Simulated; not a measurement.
```yaml
crystal:
  lattice:
    - [3.40104, 0.00000, 0.00000]
    - [0.00000, 3.40104, 0.00000]
    - [0.00000, 0.00000, 29.35244]
  atoms:
    - { symbol: B, position: [0.00000, 0.00000, 0.99586] }
    - { symbol: As, position: [0.50000, 0.00000, 0.03616] }
    - { symbol: B, position: [0.50000, 0.50000, 0.07681] }
    - { symbol: As, position: [0.00000, 0.50000, 0.11778] }
    - { symbol: B, position: [0.00000, 0.00000, 0.15872] }
    - { symbol: As, position: [0.50000, 0.00000, 0.19968] }
    - { symbol: B, position: [0.50000, 0.50000, 0.24064] }
    - { symbol: As, position: [0.00000, 0.50000, 0.28160] }
    - { symbol: B, position: [0.00000, 0.00000, 0.32257] }
    - { symbol: As, position: [0.50000, 0.00000, 0.36351] }
    - { symbol: B, position: [0.50000, 0.50000, 0.40448] }
    - { symbol: As, position: [0.00000, 0.50000, 0.44513] }
    - { symbol: B, position: [0.00000, 0.00000, 0.48543] }
    - { symbol: N, position: [0.50000, 0.00000, 0.51225] }
    - { symbol: In, position: [0.50000, 0.50000, 0.55885] }
    - { symbol: N, position: [0.00000, 0.50000, 0.60413] }
    - { symbol: In, position: [0.00000, 0.00000, 0.64974] }
    - { symbol: N, position: [0.50000, 0.00000, 0.69514] }
    - { symbol: In, position: [0.50000, 0.50000, 0.74064] }
    - { symbol: N, position: [0.00000, 0.50000, 0.78615] }
    - { symbol: In, position: [0.00000, 0.00000, 0.83155] }
    - { symbol: N, position: [0.50000, 0.00000, 0.87716] }
    - { symbol: In, position: [0.50000, 0.50000, 0.92244] }
    - { symbol: N, position: [0.00000, 0.50000, 0.96904] }
```

All values below come from PBE (plane waves to 420 eV, PAW). Spin–orbit coupling is left out; PBE gaps are too small against experiment. Its k-point mesh 9×9×1, Fermi–Dirac width 0.01 eV.

Problem. This cell holds two materials in layers. Name them, and give its gap.

Solution. A (001) superlattice of 6 double layers of BAs and 6 of InN (both in the zinc blende type), in-plane lattice that of BAs; the first cation plane of InN is replaced by that of BAs, so both interfaces are alike; the cell holds B7As6N6In5 (InN held in this type, which need not be the stable form).
* **strain of bulk InN held on this lattice, in plane and along the normal**: -4.74 %, then +5.67 %
* **PBE gap of the superlattice over the mesh and listed points off it**: under 0.05 eV, a closing that PBE's small gaps can cause
